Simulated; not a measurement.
Take a 10-atom supercell of BaSnO3 in the cubic perovskite structure (space group Pm-3m, No. 221; a = 4.131 Å) at its relaxed geometry as the base.

All numbers come from r2SCAN (PAW; 500 eV plane waves; without spin-orbit coupling).

One neutral defect a cell, atoms relaxed at fixed cell.

One change was made to it. Results:

```json
[
 {"quantity": "largest displacement of a host atom from its site in the perfect cell", "base": "–", "after": "0.25 Å"},
 {"quantity": "pressure", "base": "0.0 GPa", "after": "-1.4 GPa"}
]
```

Which change produced these results?
(A) O interstitial (started 1.76 Å from the nearest host atom)
(B) Sn on a Ba site (antisite)
(C) Ba vacancy, symmetric start

B, Sn on a Ba site (antisite). For comparison, the largest displacement of a host atom from its site in the perfect cell in the other runs: Ba vacancy, symmetric start gives 0.00 Å; O interstitial (started 1.76 Å from the nearest host atom) gives 0.39 Å.

The magnetic state is the one reached from the starting moments; the real material's order can differ, and small cells can't hold many antiferromagnetic ones. The cell is small, so the values are those of an ordered compound at a high defect concentration; dilute-limit values will differ. The mesh was chosen for an insulator and is coarse for the gapless case. Defects with a symmetric start kept the site's symmetry and may sit on a saddle; the others started slightly shaken. Seeded moments were not kept for Sn on a Ba site (antisite) and O interstitial (started 1.76 Å from the nearest host atom).
